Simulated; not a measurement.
The program is run on a sheet of TaS2 (3 atoms in the cell), and the run fails. The aim is a self-consistent single point with DFT, PBE, plane waves, PAW files.

Cell that was meant: a = 3.5918 Å, b = 3.5918 Å, c = 16.9203 Å, α = 90.00°, β = 90.00°, γ = 120.00°.

Part of the input:

Input:
```yaml
  xc: pbe
  pseudopotentials: { paw: { folder: ./paw }, kind: paw }
scf:
  occupations: { method: fixed }
output:
  forces: true
  eigenvalues: true
```

Output, abridged:

```
Error: inconsistent input (scf.occupations.method, magnetization): a σ = 0 step fill (method: fixed, or a smearing width below the step floor) cannot realise an odd electron count (25) without a locked total moment — the per-k integer fill puts the same N_el/2 bands in each spin channel; set magnetization.spin_polarized: true with magnetization.spin_locking.lock_magnetization: hard and an odd magnetization.initial_magnetization (the unpaired electron then fills one channel), or use a smearing method with a finite width, such as fermi_dirac
```

Task: From the messages shown, name the fault and mend the input.

Result: The fault is an odd electron count with paired, fixed occupations; here the program stops on it instead of giving results. To fix it, use a smearing of finite width, or two spin channels with the total moment locked at an odd value. The program stopped before any SCF iteration.

An input that runs soundly differs in these lines (not the only fix; some lines may just follow from the change or write a value another way):
```diff
-  occupations: { method: fixed }
+  occupations: { method: methfessel_paxton, width: 0.01 Ry }
```

With that input, the run converged in 9 iterations: free energy E − TS (on the zero of these files) -11740.1885 eV; Fermi level (on the code's own zero) -0.38 eV; pressure averaged over the cell with its vacuum -1.96 GPa; largest force (vector length) 0.517 eV/Å (DFT, PBE, plane waves, PAW files).

On the sound input: the starting cell was generated: these elements placed on a structure prototype, without a prior relaxation; it need not be a known phase or ordering of this composition. Its atoms were displaced at random. Spin polarisation is off; with an odd number of electrons in the cell that forces a metal, and a magnetic state may lie lower.
